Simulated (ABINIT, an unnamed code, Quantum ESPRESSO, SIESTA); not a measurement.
# One structure in several programs: Ba (Cmcm, 2 atoms in the cell)

Self-consistent single point.

```
Ba
1.0
    2.15649    -3.91208     0.00000
    2.15649     3.91208     0.00000
    0.00000     0.00000     7.26927
Ba
2
Cartesian
  2.15649  -1.17049   5.45195
  2.15649   1.17049   1.81732
```

Shared settings, as the unnamed code writes them: kpoints.mp_grid.grid = 6 6 3; magnetization.spin_orbit = true; scf.occupations.method = gaussian; scf.occupations.width = 0.272 eV. Potentials and cutoffs stand in the table.

| code | model | pressure (GPa) | largest force (eV/Å) | cutoff |
|---|---|---|---|---|
| unnamed code | PBEsol with spin-orbit coupling, PAW files made with PBE | -0.39 | 0.047 | default |
| Quantum ESPRESSO | PBEsol, spin-orbit coupling, PseudoDojo fully relativistic norm-conserving (PBESOL) pseudopotentials | -0.39 | 0.047 | 60 Ry |
| SIESTA | GGA PBEsol with spin-orbit coupling, numerical atomic orbitals DZP, PseudoDojo PBEsol fully relativistic norm-conserving potentials (rewritten from UPF to PSML) | – | 0.108 | grid 350 Ry |
| ABINIT | PBEsol, spin-orbit coupling, norm-conserving pseudopotentials (PseudoDojo nc-fr-04 PBEsol standard) | -0.39 | 0.047 | 762 eV |

A dash marks a value that a program does not give, or that is left out as unsure.

The spread over the programs that give each value: pressure within 0.00 GPa; largest force within 0.061 eV/Å.

SIESTA uses small atom-centred bases, whose incompleteness enters pressures, forces and empty levels differently from a plane-wave cutoff. The unnamed code's pressure is given at a fixed set of plane waves, as the other plane-wave codes print theirs.

The starting cell comes from a database of computed structures (which also holds hypothetical and non-ambient phases and stackings), without a prior relaxation at this level. Its lattice was rescaled by a random factor within 2.5 % of one.

Left out of this page: Elk and FLEUR (not drawn, or without a comparable value).

Keys are those of the unnamed code.
